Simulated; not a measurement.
**A computed series for CsSnI3: response to strain**

Base system: CsSnI3 in the cubic perovskite structure (space group Pm-3m, No. 221).

```
CsSnI3
1.0
    6.27122     0.00000     0.00000
    0.00000     6.27122     0.00000
    0.00000     0.00000     6.27122
Cs Sn I
1 1 3
Direct
  0.00000   0.00000   0.00000
  0.50000   0.50000   0.50000
  0.00000   0.50000   0.50000
  0.50000   0.50000   0.00000
  0.50000   0.00000   0.50000
```

Cartesian axes are those of the cell as printed.

Strains are applied to the cell and any free atomic positions relax; under biaxial strain the out-of-plane vector relaxes too; under stress the whole cell relaxes.

Levels (PAW, earlier PAW set): PBE (420 eV, no spin-orbit coupling); r2SCAN (500 eV, scalar-relativistic without spin-orbit coupling).

The base cell above is that of PBE; each level relaxes its own structures.

```json
[
 {"case": "biaxial strain −1.65 %, plane normal [001], relaxed out of plane", "band gap, PBE": "0.23 eV", "band gap, r2SCAN": "0.21 eV"},
 {"case": "biaxial strain −0.17 %, plane normal [001], relaxed out of plane", "band gap, PBE": "0.43 eV", "band gap, r2SCAN": "0.44 eV"},
 {"case": "biaxial strain +1.55 %, plane normal [111], relaxed out of plane", "band gap, PBE": "0.49 eV", "band gap, r2SCAN": "0.48 eV"},
 {"case": "isotropic strain −5.83 %", "band gap, PBE": "zero", "band gap, r2SCAN": "zero"},
 {"case": "tensor shear ε_xy = −3.72 %", "band gap, PBE": "0.39 eV", "band gap, r2SCAN": "0.39 eV"},
 {"case": "uniaxial stress, 0.5 GPa tension along x", "band gap, PBE": "0.46 eV", "band gap, r2SCAN": "0.44 eV"},
 {"case": "tensor shear ε_yz = −1.15 %", "band gap, PBE": "0.43 eV", "band gap, r2SCAN": "0.44 eV"},
 {"case": "uniaxial stress, 2 GPa tension along z", "band gap, PBE": "0.32 eV", "band gap, r2SCAN": "0.35 eV"}
]
```

The two levels differ by at most about 0.03 eV. Near ties aside, they put the cases in the same order.

The mesh was chosen for an insulator and is coarse for the gapless case. Spin-orbit coupling, missing from the scalar runs, can matter with I. Stability under load was not tested beyond the relaxation. The final runs are not spin-polarised. Many cubic perovskites are stable only at high temperature; tilts and polar distortions were not tested. The zero or small gap of CsSnI3 under biaxial strain −1.65 %, plane normal [001], relaxed out of plane and CsSnI3 under isotropic strain −5.83 % can change with the level of theory.
